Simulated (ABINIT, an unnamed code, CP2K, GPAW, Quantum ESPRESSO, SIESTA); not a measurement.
Code comparison for a (101) slab of In (cut from a parent of space group no. 139; 6 atoms in the cell)

Self-consistent single point.

```
CELL_PARAMETERS angstrom
      3.30836     0.00000     0.00000
      0.00000     6.04606     0.00000
      0.00000     0.00000    21.45640
ATOMIC_POSITIONS crystal
  In 0.00000 0.95203 0.37285
  In 0.50000 0.45203 0.37285
  In 0.00000 0.65261 0.50000
  In 0.50000 0.15261 0.50000
  In 0.00000 0.35319 0.62715
  In 0.50000 0.85319 0.62715
```

All programs got the same cell, k-point mesh and kind of occupations (in the unnamed code's words: kpoints.mp_grid.grid = 5 3 1; scf.occupations.method = fermi_dirac; scf.occupations.width = 0.1 eV); potentials, basis and cutoffs are each program's usual ones.

| code | model | largest force (eV/Å) | k-points | cutoff |
|---|---|---|---|---|
| unnamed code | PBE, PAW files | 0.050 | 6 | 420 eV |
| GPAW | PBE, GPAW PAW datasets PBE (gpaw-data 1.0.1) | 0.067 | 6 | 550 eV |
| CP2K | PBE, GPW, DZVP-MOLOPT-SR-GTH basis, GTH-PBE potentials (GTH_POTENTIALS) | 0.031 | 8 | grid 500 Ry |
| ABINIT | PBE, PAW (JTH v2.0 PBE PAW) | 0.046 | 8 | 20 Ha |
| Quantum ESPRESSO | PBE, PseudoDojo standard norm-conserving (PBE) pseudopotentials | 0.051 | 6 | 70 Ry |
| SIESTA | GGA PBE, numerical atomic orbitals TZP, PseudoDojo PBE standard norm-conserving potentials (rewritten from UPF to PSML) | 0.018 | 8 | grid 350 Ry |

The spread over the programs that give each value: largest force within 0.049 eV/Å.

The starting cell comes from a database of computed structures (which also holds hypothetical and non-ambient phases and stackings), without a prior relaxation at this level. The slab is cut from that crystal, and its faces are unrelaxed. Its lattice was rescaled in the plane by a random factor within 2.5 % of one. On the unnamed code's run: Without a gap this mesh is coarse (it stands for a supercell whose shortest in-plane vector is 17 Å).

Question: Why do the programs differ, and what cannot be compared?

Answer: Differences of this kind can come from the potentials, where these differ, and from what each basis and cutoff leave unconverged. The zero of total energies and Fermi levels follows the potentials and each program's conventions, so they are not compared here. CP2K and SIESTA use small atom-centred bases, whose incompleteness enters pressures, forces and empty levels differently from a plane-wave cutoff. The programs reduce the same mesh by symmetry to different extents, which changes the work and not the result.

The shared mesh is coarse (it stands for a supercell whose shortest vector is 17 Å), so the values are not converged in it.

Left out of this page: FLEUR (failed or unconverged).

The unnamed code is an electronic-structure program.

Keys are those of the unnamed code.
